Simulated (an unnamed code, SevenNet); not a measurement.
**Elastic constant C12 of AlB2-type TiB2: levels of theory against measurement**

Reference value: 48 GPa (measured, temperature not stated, not corrected to a static lattice; as tabulated in Liu et al. (2023), arXiv:2002.00005).

**Question.** What do SevenNet-0, LDA, PBE, PBEsol, revPBE, RPBE, PBE-D3(BJ), r²SCAN, r²SCAN+rVV10 give, and how far is each from the reference?

**Answer.** 
| level (code) | value (GPa) | cell (Å³/atom) | difference (%) |
|---|---|---|---|
| SevenNet-0 | 213 | 8.59 | +344 |
| LDA (unnamed code) | 76.0 | 8.17 | +58 |
| PBE (unnamed code) | 67.9 | 8.56 | +41 |
| PBEsol (unnamed code) | 70.7 | 8.37 | +47 |
| revPBE (unnamed code) | 65.1 | 8.68 | +36 |
| RPBE (unnamed code) | 64.3 | 8.71 | +34 |
| PBE-D3(BJ) (unnamed code) | 67.4 | 8.29 | +40 |
| r²SCAN (unnamed code) | 65.9 | 8.51 | +37 |
| r²SCAN+rVV10 (unnamed code) | 66.1 | 8.48 | +38 |

Once the reference is moved by up to 10.0 % (a margin picked here for doubts on the reference and the settings, and for temperature and zero-point motion) and values within 1.7 % count as equal, the nearest can be RPBE (+34 %) or revPBE (+36 %). Among them SevenNet-0 (+344 %) misses by most. All 9 levels lie above the reference. The density functionals lie close together (64.3 to 76.0 GPa), and C12 is small in this stiff crystal, so a modest absolute difference is a large percentage; these rows alone can't tell how much of it is due to the functionals and how much to the measured value.

The reference isn't brought to a static lattice, while the calculations are for one, so the differences are not the levels' errors alone. The crystal itself was run without spin with LDA, PBE, PBEsol, revPBE, RPBE, PBE-D3(BJ), r²SCAN, r²SCAN+rVV10; a magnetic state was not tried in these runs. PBE-D3(BJ): the dispersion coefficients are held fixed in the derivatives. Each level is taken at its own relaxed cell. Cutoffs differ between the levels. The unnamed code's density-functional and Hartree–Fock values are scalar-relativistic unless marked +SOC, with PAW data made under PBE.

SevenNet-0 is trained on PBE and PBE+U data, yet gives 213 GPa where PBE itself gives 67.9 GPa: its large miss is mostly the potential's own and not inherited from PBE, though its cell volume is close to PBE's.

Differences are worked out from the printed values.

The unnamed code is an electronic-structure program.
